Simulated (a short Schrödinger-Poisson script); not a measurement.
MOS inversion layer, ZrO2 on p-type Ge(100)

Stack: MOS inversion layer, ZrO2 on p-type Ge(100), at 300 K.

```csv
layer,material,thickness (nm),Na (cm⁻³)
1,ZrO2,13.5,-
2,Ge,260,2.6e18
```

Constants are typed, rounded textbook-type inputs, not results; the design itself was drawn at random and stands for no fabricated device. ZrO2: permittivity 25, conduction-band edge (eV) 1.4, gap (eV) 5.7, electron mass (mₑ) 0.3. Ge: permittivity 16, conduction-band edge (eV) 0, gap (eV) 0.664, Nv at 300 K (cm⁻³) 6e18.

Channel valleys (confinement mass, in-plane density-of-states mass, number): L4 0.12, 0.295, 4. At the gate the conduction-band edge of layer 1 lies 1.62 eV − eVg above the Fermi level of the channel; the field vanishes at the back. Gaps are held at their typed values at every temperature. Mesh 0.03 nm at interfaces.

From a short Schrödinger-Poisson script (our own, NumPy): 1D Poisson equation in equilibrium, electrons quantum, Hartree (BenDaniel-Duke, 12 states a valley, the channel's in-plane mass for all, wave functions ending at the dielectric), parabolic valleys, classical holes, full ionisation, no traps, pinning or gate leakage.

```csv
Vg (V),electrons (cm⁻²),C (μF/cm²),L4 E0 (meV),L4 E1 (meV)
0.5,7.43e6,0.541,371.3,501.4
0.6,6.57e7,0.516,314.9,455.1
0.7,6.34e8,0.496,256.2,405.7
0.8,6.50e9,0.490,196.0,354.0
0.9,6.17e10,0.589,137.8,303.3
1,3.30e11,0.877,94.1,265.6
1.1,8.54e11,1.08,69.0,245.1
1.2,1.51e12,1.17,53.6,233.5
1.3,2.23e12,1.22,42.8,226.1
1.4,2.99e12,1.25,34.4,-
1.5,3.77e12,1.27,27.6,-
1.6,4.57e12,1.29,-,-
1.7,5.37e12,1.30,-,-
1.8,6.19e12,1.31,-,-
1.9,7.01e12,1.32,-,-
2,7.84e12,1.33,-,-
2.1,8.68e12,1.34,-,-
2.2,9.52e12,1.34,-,-
```

Gate voltages with under 1e6 electrons/cm² are left out.

Subbands count from the Fermi level; a dash marks a level above the dielectric's band edge.

Only the L valleys are kept; under strong confinement the Δ valleys of Ge fill too.
